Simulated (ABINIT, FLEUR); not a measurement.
A FLEUR input for a self-consistent single point of YN (P1, 2 atoms in the cell) (DFT, PBE, all-electron FLAPW (FLEUR), scalar-relativistic valence):

Input of the input generator:

```
YN crystal
&input film=f /
0.0000000000 2.3912000000 2.3912000000
2.3912000000 0.0000000000 2.3912000000
2.3912000000 2.3912000000 -0.0000000000
1.8897261246
1.0 1.0 1.0

2
39 -0.0173910000 0.0022720000 0.0106980000
7 0.5173910000 0.4977280000 0.4893020000

&comp jspins=1 /
&kpt div1=7 div2=7 div3=7 /
&end /
```

```xml
<?xml version="1.0" encoding="UTF-8" standalone="no"?>
<fleurInput fleurInputVersion="0.39">
   <comment>
      YN crystal                                                                                          
   </comment>
   <calculationSetup>
      <cutoffs Kmax="4.0" Gmax="12.0" GmaxXC="12.0" numbands="0"/>
      <scfLoop itmax="100" minDistance="0.00001" maxIterBroyd="25" imix="Anderson" alpha="0.05" precondParam="0.0" spinf="2.0"/>
      <coreElectrons ctail="T" frcor="F" kcrel="0" coretail_lmax="0"/>
      <xcFunctional name="pbe" relativisticCorrections="F"/>
      <magnetism jspins="1"/>
      <soc l_soc="F" theta="0.0" phi="0.0" spav="F"/>
      <expertModes spex="0" secvar="F"/>
      <geometryOptimization l_f="T" forcealpha="1.0" forcemix="BFGS" epsdisp="0.00001" epsforce="0.00001"/>
      <ldaU l_linMix="F" mixParam="0.05" spinf="1.0"/>
   </calculationSetup>
   <cell>
      <bzIntegration valenceElectrons="16.0" mode="hist" fermiSmearingEnergy="0.00183747">
         <kPointListSelection listName="default-1"/>
         <!-- k-points included here -->
         <xi:include xmlns:xi="http://www.w3.org/2001/XInclude" href="kpts.xml"> </xi:include>
      </bzIntegration>
      <!-- symmetry operations included here -->
      <xi:include xmlns:xi="http://www.w3.org/2001/XInclude" href="sym.xml"> </xi:include>
      <bulkLattice scale="1.0">
         <bravaisMatrix>
            <row-1>    0.0000000000000000     4.5187131091435200     4.5187131091435200</row-1>
            <row-2>    4.5187131091435200     0.0000000000000000     4.5187131091435200</row-2>
            <row-3>    4.5187131091435200     4.5187131091435200     0.0000000000000000</row-3>
         </bravaisMatrix>
      </bulkLattice>
   </cell>
   <atomSpecies>
      <species name="Yttrium (Y)" element="Y" atomicNumber="39">
         <mtSphere radius="2.62" gridPoints="923" logIncrement="0.014"/>
         <atomicCutoffs lmax="10" lnonsphr="8"/>
         <electronConfig flipSpins="F">
            <coreConfig>(1s1/2) (2s1/2) (2p1/2) (2p3/2) (3s1/2) (3p1/2) (3p3/2) (3d3/2) (3d5/2)</coreConfig>
            <valenceConfig>(4s1/2) (4p1/2) (4p3/2) (5s1/2) (4d3/2) (4d5/2)</valenceConfig>
            <stateOccupation state="(4d3/2)" spinUp="0.2" spinDown="0.2"/>
            <stateOccupation state="(4d5/2)" spinUp="0.3" spinDown="0.3"/>
         </electronConfig>
         <energyParameters s="5" p="5" d="4" f="4"/>
         <lo type="SCLO" l="0" n="4" eDeriv="0"/>
         <lo type="SCLO" l="1" n="4" eDeriv="0"/>
      </species>
      <species name="Nitrogen (N)" element="N" atomicNumber="7">
         <mtSphere radius="1.48" gridPoints="523" logIncrement="0.02"/>
         <atomicCutoffs lmax="6" lnonsphr="4"/>
         <electronConfig flipSpins="F">
            <coreConfig>(1s1/2)</coreConfig>
            <valenceConfig>(2s1/2) (2p1/2) (2p3/2)</valenceConfig>
            <stateOccupation state="(2p1/2)" spinUp="0.5" spinDown="0.5"/>
            <stateOccupation state="(2p3/2)" spinUp="1.0" spinDown="1.0"/>
         </electronConfig>
         <energyParameters s="2" p="2" d="3" f="4"/>
      </species>
   </atomSpecies>
   <atomGroups>
      <atomGroup species="Yttrium (Y)">
         <relPos label="                   1">-.0173910000 .0022720000 .0106980000</relPos>
         <force calculate="T" relaxXYZ="TTT"/>
      </atomGroup>
      <atomGroup species="Nitrogen (N)">
         <relPos label="                   2">-.4826090000 .4977280000 .4893020000</relPos>
         <force calculate="T" relaxXYZ="TTT"/>
      </atomGroup>
   </atomGroups>
   <output dos="F" band="F" slice="F">
      <checks vchk="F" cdinf="F"/>
      <bandDOS minEnergy="-.5*Htr" maxEnergy="0.5*Htr" sigma="0.015" storeEVData="T"/>
      <vacuumDOS vacdos="F" integ="F" star="F" nstars="0" locx1="0.0" locy1="0.0" locx2="0.0" locy2="0.0" nstm="0" tworkf="0.0"/>
      <unfoldingBand unfoldBand="F" supercellX="1" supercellY="1" supercellZ="1"/>
      <plotting iplot="0" polar="F">
         <plot TwoD="T" vec1="  1.0  0.0  0.0" vec2="  0.0  1.0  0.0" vec3="  0.0  0.0  1.0" zero="  0.0  0.0  0.0" file="plot"/>
      </plotting>
      <chargeDensitySlicing numkpt="0" minEigenval="0.0" maxEigenval="0.0" nnne="0" pallst="F"/>
      <specialOutput eonly="F"/>
      <magneticCircularDichroism mcd="F" energyLo="-10.0" energyUp="0.0"/>
   </output>
  <!-- We include the file relax.xml here to enable relaxations (see documentation) -->
  <xi:include xmlns:xi="http://www.w3.org/2001/XInclude" href="relax.xml"> <xi:fallback/> </xi:include>
</fleurInput>
```

Task: Write the same calculation as an input for ABINIT.

Result: This is the input that was run; spellings and numerical settings could be chosen otherwise.

```
# YN, PseudoDojo nc-sr-05 PBE standard
pp_dirpath "./"
pseudos "Y.upf, N.upf"
acell 3.3816674703 3.3816674703 3.3816674703 Angstrom
rprim
         0.0000000000    0.7071067812    0.7071067812
         0.7071067812    0.0000000000    0.7071067812
         0.7071067812    0.7071067812    0.0000000000
natom 2
ntypat 2
znucl 39 7
typat 1 2
xcart
         0.0310138640    2.3751956984    2.3550474472
         2.3601861360    2.4072043016    2.4273525528
      Angstrom
ecut 84 Ry
ixc 11
occopt 3
tsmear 0.05 eV
nband 13
kptopt 1
ngkpt 7 7 7
nshiftk 1
shiftk 0 0 0
nstep 60
tolvrs 1.0e-10
prtwf 0
prtden 0
prtvol 1
enunit 1
```

Basis settings and potentials, where a program has them, do not carry over. This input uses DFT, PBE, plane waves, norm-conserving pseudopotentials (PseudoDojo nc-sr-05 PBE standard).

The starting cell has typed, rounded lattice constants, without a prior relaxation at this level. Its atoms were displaced at random from the sites of space group no. 225. For this run, on top of that: lattice scaled by 0.98.
